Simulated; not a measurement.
Start from C in the diamond structure (space group Fd-3m, No. 227; a = 3.5538 Å).

All numbers come from PBEsol (plane waves to 420 eV, PAW, spin-orbit coupling left out).

Before the change:

| Item | Value |
|---|---|
| Pressure | 0.00 GPa |
| Smallest direct gap | 5.57 eV |

The change: the cell is scaled by 1.0100 in all directions, atoms relaxed at fixed cell.

What does the calculation give for the energy relative to the base, mean deformation potential of the fundamental (indirect) gap ΔEg/Δln V, pressure and smallest direct gap after the change?

The energy grows by 6.9 meV/atom; the mean deformation potential of the fundamental (indirect) gap ΔEg/Δln V comes out as -2.3 eV; the pressure goes from zero to -12.71 GPa; the smallest direct gap drops by 0.08 eV (5.57 eV → 5.49 eV).

The scaled cell carries an imposed strain. Whether it is dynamically stable was not tested.

The program is a first-principles code.
